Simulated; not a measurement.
## Refining one setting for La4S7 (P1, 11 atoms in the cell)

```
La4S7
1.0
   -2.88431     2.88431     8.05359
    2.88431    -2.88431     8.05359
    2.88431     2.88431    -8.05359
La S
4 7
Direct
  0.12533   0.62529   0.00575
  0.35661   0.37787   0.48583
  0.62587   0.14080   0.02296
  0.88665   0.88027   0.50344
  0.43632   0.92688   0.00321
  0.07154   0.06570   0.49703
  0.92337   0.45785   0.01564
  0.56929   0.55522   0.48333
  0.50752   0.00298   0.50475
  0.97990   0.47881   0.46795
  0.01762   0.98833   0.01009
```

Method of the run: PBEsol, default PAW files made with PBE (plane waves).

The starting cell comes from a database of computed structures (which also holds hypothetical and non-ambient phases and stackings), without a prior relaxation at this level. Its atoms were displaced at random from the sites of space group no. 121. In the base run, forces exceed 1 eV/Å. The program's pressure includes its estimate of the finite-basis (Pulay) stress.

Held fixed: kpoints.mp_grid.shift = 0.5 0.5 0.5; hamiltonian.xc = pbesol; hamiltonian.pseudopotentials = {kind: paw} (the program's default PAW files); scf.occupations.method = methfessel_paxton; scf.occupations.width = 0.1 eV.

One setting was refined from run 1 to run 11; energies are per atom, relative to the last run.

```json
[
 {"run": "1", "ΔF (meV/atom)": "513.4", "pressure (GPa)": "2.16", "largest force (eV/Å)": "2.144", "k-points": "1", "iterations": "13"},
 {"run": "2", "ΔF (meV/atom)": "71.8", "pressure (GPa)": "-1.71", "largest force (eV/Å)": "2.220", "k-points": "1", "iterations": "10"},
 {"run": "3", "ΔF (meV/atom)": "-58.0", "pressure (GPa)": "-2.61", "largest force (eV/Å)": "2.143", "k-points": "4", "iterations": "8"},
 {"run": "4", "ΔF (meV/atom)": "6.4", "pressure (GPa)": "-2.08", "largest force (eV/Å)": "2.085", "k-points": "6", "iterations": "8"},
 {"run": "5", "ΔF (meV/atom)": "16.3", "pressure (GPa)": "-2.00", "largest force (eV/Å)": "1.974", "k-points": "14", "iterations": "9"},
 {"run": "6", "ΔF (meV/atom)": "-0.72", "pressure (GPa)": "-2.13", "largest force (eV/Å)": "2.162", "k-points": "18", "iterations": "8"},
 {"run": "7", "ΔF (meV/atom)": "0.23", "pressure (GPa)": "-2.13", "largest force (eV/Å)": "2.145", "k-points": "40", "iterations": "8"},
 {"run": "8", "ΔF (meV/atom)": "-0.91", "pressure (GPa)": "-2.14", "largest force (eV/Å)": "2.157", "k-points": "48", "iterations": "8"},
 {"run": "9", "ΔF (meV/atom)": "-0.03", "pressure (GPa)": "-2.13", "largest force (eV/Å)": "2.136", "k-points": "88", "iterations": "9"},
 {"run": "10", "ΔF (meV/atom)": "-0.12", "pressure (GPa)": "-2.13", "largest force (eV/Å)": "2.144", "k-points": "144", "iterations": "9"},
 {"run": "11", "ΔF (meV/atom)": "0.00", "pressure (GPa)": "-2.13", "largest force (eV/Å)": "2.138", "k-points": "221", "iterations": "9"}
]
```

Q: The table's k-points are those left after k and −k are merged. Which series of k-point meshes, set by which keyword, fits these counts?

A: This is not unique; one that fits is kpoints.mp_grid.grid, over 1 1 1, 1 1 2, 2 2 2, 2 2 3, 3 3 3, 3 3 4, 4 4 5, 4 4 6, 5 5 7, 6 6 8, 7 7 9.

Keys are those of the program.
